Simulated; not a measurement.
A bare Ti wire along [0001], 10 atoms a period, off equilibrium:

```yaml
crystal:
  lattice:
    - [17.00000, 0.00000, 0.00000]
    - [0.00000, 16.50000, 0.00000]
    - [0.00000, 0.00000, 4.65000]
  atoms:
    - { symbol: Ti, position: [0.32765, 0.50000, 0.00000] }
    - { symbol: Ti, position: [0.41382, 0.34622, 0.00000] }
    - { symbol: Ti, position: [0.41382, 0.44874, 0.50000] }
    - { symbol: Ti, position: [0.41382, 0.65378, 0.00000] }
    - { symbol: Ti, position: [0.50000, 0.50000, 0.00000] }
    - { symbol: Ti, position: [0.50000, 0.60252, 0.50000] }
    - { symbol: Ti, position: [0.58618, 0.34622, 0.00000] }
    - { symbol: Ti, position: [0.58618, 0.44874, 0.50000] }
    - { symbol: Ti, position: [0.58618, 0.65378, 0.00000] }
    - { symbol: Ti, position: [0.67235, 0.50000, 0.00000] }
```

The numbers are results of PBE (plane waves to 420 eV, PAW), not measurements. Mesh 1×1×14. No spin polarisation, so a magnetic state wasn't tested. One-dimensional cell, images about 11 Å apart. An idealised model, cut from the bulk lattice. Fermi–Dirac width 0.05 eV.

Question: What forces act on the atoms (eV/Å, in the order given)?

Answer: 
```tsv
atom	Fx	Fy	Fz
Ti1	1.520	-0.693	0.000
Ti2	0.159	1.662	0.000
Ti3	0.496	0.287	0.000
Ti4	1.360	-0.970	0.000
Ti5	0.000	0.000	0.000
Ti6	0.000	-0.572	0.000
Ti7	-0.159	1.662	0.000
Ti8	-0.496	0.287	0.000
Ti9	-1.360	-0.970	0.000
Ti10	-1.520	-0.693	0.000
```
